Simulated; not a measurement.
# Hops of interstitial Y in monoclinic ZrO2, charge state +3

Defect migration in monoclinic ZrO2: interstitial Y, charge state +3. Computed with PBE, PAW (plane waves to 420 eV).

96-site cell at the relaxed PBE lattice, the Γ point alone, smearing 0.01 eV, spin-restricted, no finite-size correction. Energies are static. The charge state is imposed; whether it is stable for some Fermi level was not computed. Sites that were not tried may lie lower.

Barriers: single points on a 2×2×2 k-point mesh shifted by half a step at the bands' geometries.

```json
[
 {"Route": "one Y atom jumps by itself", "Start site over the lowest site run (eV)": "0.00", "Hop (Å)": "1.41", "Forward barrier (eV)": "0.58", "Backward barrier (eV)": "0.58", "Neighbours at the start": "O at 2.10, O at 2.11, 2 O at 2.21, O at 2.26, O at 2.44, O at 2.59; Zr at 2.71 Å", "Neighbours at the saddle": "4 O at 2.12, 2 O at 2.46 Å", "Saddle order": "not checked, on a symmetry element", "Forward, on the band's own sampling (eV)": "0.57"},
 {"Route": "several atoms move together, Y the farthest", "Start site over the lowest site run (eV)": "0.00", "Hop (Å)": "3.49", "Forward barrier (eV)": "3.94", "Backward barrier (eV)": "3.94", "Neighbours at the start": "O at 2.10, O at 2.11, 2 O at 2.21, O at 2.26, O at 2.44, O at 2.59; Zr at 2.71 Å", "Neighbours at the saddle": "O at 1.99, O at 2.06, O at 2.10, O at 2.13 Å", "Saddle order": "not checked", "Forward, on the band's own sampling (eV)": "3.94"}
]
```

Paths come from climbing-image nudged elastic band runs. Of the routes that converged and passed our checks, the lowest saddle point lies 0.58 eV above the lowest of the sites run (one Y atom jumps by itself); other sites, such as split forms, and other routes may lie lower. This jump only takes Y back and forth between two equivalent sites, so by itself it gives no long-range diffusion. Of the two routes shown, only the one at 3.94 eV leads out of that pair. A band can be held on a symmetry element, so unchecked saddle points there may be too high.

The whole set of runs took very roughly 2.6 core-hours.
